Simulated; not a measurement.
Si_In (bixbyite In2O3 host)

Calculation: PBE, PAW (plane waves to 420 eV). A supercell of 80 sites (1×1×1 repeats of a cell of 80 atoms) was used; the energies come from a 2×2×2 Γ-centred sampling of its zone. Site at the start: the In site on a twofold axis, not the one with inversion symmetry. Finite-size correction: monopole term and site-potential alignment. Dielectric constants: PBE linear response of the host. Host gap at this level: 0.94 eV. Finite-size and sampling errors can reach tenths of an eV here. PBE underestimates the host's gap, which shifts levels and can delocalise carriers. Spin–orbit coupling is left out. Each state is the lowest found from its start.

Formation energies E_f are given with the Fermi level at the valence-band maximum. Chemical conditions: In-rich (Δμ(In) = 0.00 eV, Δμ(Si) = -3.16 eV, bounded by alpha cristobalite; only phases computed here count, gases as isolated molecules at 0 K); O-rich (Δμ(In) = -3.89 eV, Δμ(Si) = -8.35 eV, bounded by alpha cristobalite; only phases computed here count, gases as isolated molecules at 0 K). Reference phases: In: tetragonal indium, Si: silicon.

Charges with a result: +1, 0, −1. Others weren't obtained, and one of them could lie lower, also by skipping a charge.

```json
[
 {"charge": "+1", "moment (μB)": "not spin-polarised", "point group": "C2", "largest move off a lattice site (Å)": "0.66", "image correction with alignment (eV)": "-0.01", "E_f, In-rich (eV)": "-0.08", "E_f, O-rich (eV)": "1.22"},
 {"charge": "0*", "moment (μB)": "quenched", "point group": "C2", "largest move off a lattice site (Å)": "0.67", "image correction with alignment (eV)": "–", "E_f, In-rich (eV)": "–", "E_f, O-rich (eV)": "–"},
 {"charge": "−1†", "moment (μB)": "not spin-polarised", "point group": "–", "largest move off a lattice site (Å)": "0.68", "image correction with alignment (eV)": "0.22", "E_f, In-rich (eV)": "–", "E_f, O-rich (eV)": "–"}
]
```

* At this level the carrier isn't localised at the defect: at charge 0 electrons occupy the conduction band. Such a state is shallow or no state of the defect, and this cell gives it no level.

† Not settled in this cell, so no level is given: charge −1: carriers not clearly localised, level within 0.1 eV of a band edge or past it.

Point groups are those of the whole cell at tolerances of 0.03 and 0.1 Å ("near" where only the looser one holds); none is given for unsettled states.

Starting moments that weren't kept: charge 0 began with 1 μB and ended with 0.0.

Flagged in the runs: a doubtful potential alignment, a host whose relaxation on this sampling wasn't shown to rest, a strain field that reaches the edge of the cell, host ions not shown at rest.

All states together cost about 60 core-minutes (a rough figure).
